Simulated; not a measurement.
Start of a relaxation of zinc-blende GaSb (1 1 1) on diamond (1 1 1) (film strained to the substrate, started from cuts of the bulks and a machine-learned relaxation; slabs C42 and Ga4Sb4, which can lie off the formulas), prepared with a machine-learned potential:

```xyz
50
Lattice="4.3742 0.0000 0.0066 -2.1871 3.7882 -0.0076 1.6853 0.2822 29.4643" Properties=species:S:1:pos:R:3 pbc="T T T"
C      0.8323     2.9887     1.1070
C     -0.4584     3.7730     1.0881
C      2.9947     0.7115     1.1031
C      1.0911     2.5399     2.5641
C     -1.0064     3.7557     2.5399
C      3.2762     1.1763     2.5517
C      2.5801     2.4912     3.0143
C      0.3912     3.7520     3.1876
C      0.3895     1.2265     3.0133
C      2.5766     2.4926     4.5937
C      0.3871     3.7552     4.6731
C      0.3870     1.2279     4.5925
C     -0.3466     2.4857     5.1375
C      1.8527     3.7554     5.1395
C      1.8404     1.2374     5.1410
C     -0.3502     2.4924     6.6848
C      1.8452     3.7604     6.6869
C      1.8363     1.2400     6.6889
C      1.1086     2.5007     7.2025
C     -1.0756     3.7611     7.1972
C      3.2947     1.2344     7.2071
C      1.1060     2.5024     8.7479
C     -1.0812     3.7641     8.7426
C      3.2916     1.2395     8.7526
C      2.5626     2.5034     9.2695
C      0.3754     3.7655     9.2578
C      0.3752     1.2398     9.2592
C      2.5590     2.5068    10.8183
C      0.3715     3.7689    10.8011
C      0.3715     1.2427    10.8031
C     -0.3451     2.5060    11.3245
C      1.8207     3.7805    11.3283
C      1.8235     1.2355    11.3253
C     -0.3394     2.5106    12.8685
C      1.8124     3.7934    12.8735
C      1.8172     1.2361    12.8657
C      1.1346     2.5130    13.3995
C     -1.1088     3.7450    13.3666
C      3.2624     1.2872    13.4001
C      1.6888     2.5252    14.8512
C     -1.3734     3.2803    14.8270
C      2.9855     1.7893    14.8473
Ga     1.4208     0.8319    16.1979
Ga     3.5720     1.6961    20.3450
Ga     1.3635     2.9889    23.8836
Ga     5.5448     0.7901    27.4300
Sb     3.6501     1.5380    17.6738
Sb     1.3817     2.9609    21.2383
Sb     1.3628     0.4637    24.7919
Sb     3.2756     2.0144    28.9275
```

Method: PBE (plane waves to 420 eV, PAW). No spin–orbit coupling; the runs are not spin-polarised. Its k-point mesh 6×6×1, Fermi–Dirac width 0.05 eV.

Held fixed: cell quantities a, b, gamma; free forces relaxed under 0.04 eV/Å.

Question: What does it relax into, and how much energy is released?

Answer: The energy falls by 1.252 eV, and the end has space group P1.

```xyz
50
Lattice="4.3722 -0.0020 -0.1323 -2.1876 3.7877 -0.0389 0.7474 -0.5014 30.1138" Properties=species:S:1:pos:R:3 pbc="T T T"
C      0.2876     2.5933     1.1760
C     -1.0375     3.3312     1.2311
C      2.4999     0.3248     1.2070
C      0.5900     2.1889     2.6581
C     -1.5213     3.3997     2.6860
C      2.7838     0.8343     2.6267
C      2.0879     2.1514     3.0736
C     -0.0915     3.4195     3.2816
C     -0.0950     0.8917     3.1743
C      2.1385     2.1921     4.6638
C     -0.0456     3.4577     4.7617
C     -0.0457     0.9317     4.7646
C     -0.7632     2.2023     5.2888
C      1.4334     3.4700     5.1871
C      1.4235     0.9513     5.2581
C     -0.7162     2.2456     6.8352
C      1.4786     3.5122     6.7336
C      1.4704     0.9927     6.8038
C      0.7599     2.2648     7.3058
C     -1.4261     3.5272     7.3373
C      2.9452     1.0006     7.2748
C      0.8063     2.3069     8.8512
C     -1.3796     3.5692     8.8832
C      2.9917     1.0426     8.8202
C      2.2797     2.3205     9.3262
C      0.0937     3.5812     9.3526
C      0.0913     1.0589     9.4211
C      2.3259     2.3622    10.8785
C      0.1398     3.6237    10.8952
C      0.1381     1.1008    10.9640
C     -0.5653     2.3797    11.4768
C      1.6104     3.6476    11.3745
C      1.6050     1.1015    11.4299
C     -0.5094     2.4341    13.0351
C      1.6646     3.7033    12.9303
C      1.6522     1.1435    12.9598
C      0.9889     2.4296    13.4878
C     -1.2383     3.6978    13.5493
C      3.1067     1.1989    13.4571
C      1.6687     2.4808    14.8631
C     -1.4237     3.3153    15.0838
C      2.8363     1.7878    14.8501
Ga     1.2996     0.1561    16.9743
Ga     3.6030     1.3883    20.5014
Ga     1.5306     2.7928    24.0987
Ga     3.8263    -0.8952    27.1402
Sb     3.5146     1.4193    17.8424
Sb     1.4435     2.6782    21.4495
Sb     1.5733     0.3066    25.3758
Sb     1.8306     0.5940    29.8480
```
